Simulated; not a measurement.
**Nb2C (P-3m1, No. 164; start mp-2318): volume per atom by level of theory**

No measured value is used here.

```csv
level (code),value (Å³/atom)
LDA,13.58
PBE,14.18
PBEsol,13.81
PBE-D3(BJ),(withheld)
PBE-D4,13.95
```

Question: Complete the blanks.

Answer: 
- PBE-D3(BJ), value (Å³/atom): 13.77

LDA, PBE, PBEsol, PBE-D3(BJ), PBE-D4: the relaxation could not lower the start's symmetry, so the cell can be a saddle point above a distorted one. The program's density-functional and Hartree–Fock values are scalar-relativistic unless marked +SOC, with PAW data made under PBE.

A start named mp-… is a Materials Project structure, which can be a computed phase never made.
